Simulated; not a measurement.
A run: GaAgS2 with a change (biaxial strain +0.74 %, plane normal [001], relaxed out of plane); PBEsol/PAW, no spin-orbit coupling.

Input:

Input:
```yaml
crystal:
  lattice:
    - [5.6931240834, 0, 0]
    - [0, 5.6931240834, 0]
    - [2.8465620417, -2.8465620417, 5.2299700807]
  atoms:
    - { symbol: Ag, position: [0.25, 0.25, 0.5] }
    - { symbol: Ag, position: [0, 0, 0] }
    - { symbol: Ga, position: [0.75, 0.75, 0.5] }
    - { symbol: Ga, position: [0.5, 0.5, 0] }
    - { symbol: S, position: [0.4067321372, 0.625, 0.75] }
    - { symbol: S, position: [0.8432678628, 0.125, 0.75] }
    - { symbol: S, position: [0.125, 0.4067321372, 0.25] }
    - { symbol: S, position: [0.625, 0.8432678628, 0.25] }
basis: { ecutwfc: 420, ecutrho_ratio: 4, xc_grid: 2, fft_grid_basis: typed }
kpoints: { mp_grid: { grid: [8, 8, 8] } }
hamiltonian:
  xc: pbesol
  dispersion: none
  pseudopotentials: { kind: paw }
scf: { occupations: { method: fermi_dirac, width: 0.05 } }
relax: { f_tol: 0.005, max_steps: 50, cell: { stress_tol: 0.01, fix: [a, b, gamma] } }
output: { forces: true, stress: true }
checkpoint: { write: state.ck, write_every: 1000 }
```

Output (explanatory and most iteration lines left out):

```
Relaxation: its limit of steps is 50 (relax.max_steps)
Pseudopotential: Ag, paw, valence charge 19
Pseudopotential: Ga, paw, valence charge 13
Pseudopotential: S, paw, valence charge 6
Crystal: 8 atoms, lattice volume = 169.512 Å³
Basis set: ecut = 420 eV, 3281 PW (Γ), exchange–correlation on 80×80×90 points (8 copies of the dense FFT grid, shifted against one another)
Bands: 53, of which v1, the nominal top of the filled ones, is band 44 counted from 1 (43 counted from 0)
Symmetry: 8 space group operations
Space group: I-42d (ITA 122), of the structure as read, at distance tolerance 5.5e-5 Å
k-points: 59 of 512 (time reversal used)
Functional: x = pbesol(κ = 0.804, μ = 0.12345679012345678), c = pbesol(β = 0.046)
SCF iter   1: F=—  HF=-26074.633724 eV  |F-HF|=—  |Δ(HF+E_count)|=         —  Δρ=5.76e-3  dr2=6.79e-2  ethr=1.77e-3  ⟨swp⟩=6.4  Hψ=11305  notcnv=0  defer=7
SCF iter   2: F=—  HF=-26074.618147 eV  |F-HF|=—  |Δ(HF+E_count)|=   1.56e-2  Δρ=1.90e-3  dr2=8.56e-3  ethr=7.72e-5  ⟨swp⟩=2.0  Hψ=5035  notcnv=0  defer=103
SCF 1 converged in 8 iterations: F = -26074.616336 eV  dr2 = 2.78e-9
relax step   1: F+E_penalty+E_count = -26074.61633592 eV  Δ(F+E_penalty+E_count) = +0.000e0 eV  max|allowed force component| = 3.405e-2 eV/Å  Δτ_max = 0.0000 Å  P = -0.836 GPa  Ω = 169.512 Å³  fix = [a, b, gamma]  reactions: a -0.953, b -0.953 GPa  (8 SCF iters, dr2 threshold 1.00e-7 eV, accepted)
[... steps on the carried basis left out ...]
relax step   3: F+E_penalty+E_count = -26074.61904503 eV  Δ(F+E_penalty+E_count) = -4.048e-4 eV  max|allowed force component| = 1.148e-3 eV/Å  Δτ_max = 0.0022 Å  P = -0.322 GPa  Ω = 168.285 Å³  energy of the carried Pulay correction = +2.144e-4 eV  fix = [a, b, gamma]  reactions: a -0.483, b -0.483 GPa  (5 SCF iters, dr2 threshold 9.77e-8 eV, accepted)
Crystal: 8 atoms, lattice volume = 168.285 Å³
SCF iter   1: F=—  HF=-26074.618761 eV  |F-HF|=—  |Δ(HF+E_count)|=         —  Δρ=1.21e-5  dr2=5.66e-8  ethr=2.35e-7  ⟨swp⟩=3.0  Hψ=19371  notcnv=0
SCF iter   2: F=—  HF=-26074.618827 eV  |F-HF|=—  |Δ(HF+E_count)|=   6.63e-5  Δρ=7.80e-6  dr2=3.73e-8  ethr=6.43e-11  ⟨swp⟩=3.0  Hψ=6594  notcnv=0
SCF 4 converged in 7 iterations: F = -26074.618827 eV  dr2 = 2.80e-12
SCF converged after 7 iterations
Free energy (F): -26074.618827 eV
Internal energy: -26074.618826 eV  (E = F + TS)
E sigma→0 (E₀):  -26074.618827 eV
Entropy (-TS):   -0.000001 eV (-0.000 meV/atom)
Fermi energy:    8.029830 eV
--- Forces (eV/Å), atoms counted from 1 ---
  atom   1  Ag     0.00000000    -0.00000000     0.00000000
  atom   2  Ag     0.00000000     0.00000000     0.00000000
  atom   3  Ga     0.00000000     0.00000000     0.00000000
  atom   4  Ga    -0.00000000     0.00000000     0.00000000
  atom   5  S     -0.00116274     0.00000000     0.00000000
  atom   6  S      0.00116274    -0.00000000     0.00000000
  atom   7  S     -0.00000000    -0.00116274     0.00000000
  atom   8  S      0.00000000     0.00116274     0.00000000
--- Stress (GPa, compression-positive) ---
       -0.482609       0.000000       0.000000
        0.000000      -0.482609       0.000000
        0.000000       0.000000       0.001747
  P = ⅓ Tr σ = -0.3212 GPa (-3.212 kbar)
--- Relaxed structure (3 steps of the walk, 3 accepted, 1 SCFs on fresh bases) ---
  cell:  # Å, volume = 168.2852 Å³
    - [5.6931240834, 0.0, 0.0]
    - [0.0, 5.6931240834, 1.9811816675247218e-34]
    - [2.8465620417, -2.8465620417, 5.192118320758433]
  atoms:
    - { symbol: Ag, position: [0.25, 0.25, 0.5] }
    - { symbol: Ag, position: [-9.52203181067867e-21, -2.244919516886344e-34, -9.206218748241204e-36] }
    - { symbol: Ga, position: [0.75, 0.75, 0.5] }
    - { symbol: Ga, position: [0.5, 0.5, -1.841243749648241e-35] }
    - { symbol: S, position: [0.40720777334951713, 0.6250000000000001, 0.7500000000000001] }
    - { symbol: S, position: [0.8427922266504828, 0.12500000000000008, 0.7500000000000001] }
    - { symbol: S, position: [0.125, 0.40720777334951713, 0.25] }
    - { symbol: S, position: [0.625, 0.8427922266504828, 0.25] }
```

Whether these cells are dynamically stable was not tested. The cell was made from GaAgS₂ in the chalcopyrite structure (space group I-42d, No. 122) by this change: biaxial strain +0.74 %, plane normal [001], relaxed out of plane.
